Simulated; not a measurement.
# AlAs with two functionals, 1 layer

Start from AlAs in the wurtzite structure (space group P6_3mc, No. 186; a = 4.041 Å, c = 6.643 Å; a model cell, its experimental status unchecked). Axes: x lies along a and z along c of the hexagonal cell.

(Cell as relaxed with PBE.)

Levels (PAW, earlier PAW set): PBE (420 eV, without spin-orbit coupling); PBEsol (420 eV, without spin-orbit coupling).

Each level relaxes its own structure.

```csv
base,PBE,PBEsol
volume per atom,23.49 Å³,22.83 Å³
lattice parameter a,4.041 Å,4.003 Å
band gap,1.70 eV,1.64 eV
```

Now apply this change: a free-standing slab of 1 layer (4 atoms, 4 a layer) is cut normal to the y axis, with 15 Å of vacuum and the in-plane cell held at bulk.

| quantity | PBE | PBEsol |
|---|---|---|
| shift of the gap caused by the change | +0.70 eV | +0.80 eV |
| band gap | 2.40 eV | 2.44 eV |
| valence-band top at Γ (three highest levels, from the VBM) | 0.00, -0.67, -0.99 eV | 0.00, -0.71, -1.02 eV |
| gap character | direct at Γ | direct at Γ |
| shortest interatomic distance | 2.418 Å | 2.399 Å |

PBE's shift of the gap caused by the change lies 0.10 eV below PBEsol's; PBE's band gap lies 0.04 eV below PBEsol's; PBE's shortest interatomic distance lies 0.019 Å above PBEsol's (0.8 %); the two agree on the gap character. Neither level is exact; PBEsol is the comparison here, not a measurement.

No phonon test of stability was made. This is not the structure that AlAs has at room temperature and ambient pressure. k-point labels follow each cell's own Brillouin zone.
